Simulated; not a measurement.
Consider the energy of one form of SiC over another. The value is E(A) − E(B), in meV per atom.

A: SiC (NiAs type, P6₃/mmc), 4 atoms in the cell; this is a structure built by hand that this text hasn't matched to a measured one, k-point mesh 18×18×8 on the run's own vectors.
```yaml
crystal:
  lattice:
    - [2.87073, 0.00000, 0.00000]
    - [-1.43537, 2.48613, 0.00000]
    - [0.00000, 0.00000, 4.75378]
  atoms:
    - { symbol: Si, position: [0.00000, 0.00000, 0.00000] }
    - { symbol: Si, position: [0.00000, 0.00000, 0.50000] }
    - { symbol: C, position: [0.33333, 0.66667, 0.25000] }
    - { symbol: C, position: [0.66667, 0.33333, 0.75000] }
```

B: SiC (rock salt, Fm-3m), 2 atoms in the cell; this is a structure built by hand that this text hasn't matched to a measured one, k-point mesh 14×14×14 on the run's own vectors.
```xyz
2
Lattice="0.0000 2.0275 2.0275 2.0275 0.0000 2.0275 2.0275 2.0275 0.0000" Properties=species:S:1:pos:R:3 pbc="T T T"
Si     0.0000     0.0000     0.0000
C      2.0275     2.0275     2.0275
```

Computed with an electronic-structure code (plane waves, PAW), its PAW set soft_1, cutoff 500 eV. The structures are at rest with PBE; other levels are single points on them. Neutral cells; Fermi-Dirac smearing of at most 0.05 eV in the solids, energies taken to zero width. The lattices are those relaxed with PBE, so at other levels the solids can be strained. A dispersion term (D3(BJ), or D4 for r2SCAN) was computed beside these levels and is taken off wherever the name lacks it. Static lattices, no vibrational contributions.

### Question
What is the computed value (r2SCAN)?

### Answer
29 meV/atom for A less B, so SiC (rock salt, Fm-3m) (B) lies lower.

The program is a first-principles code.
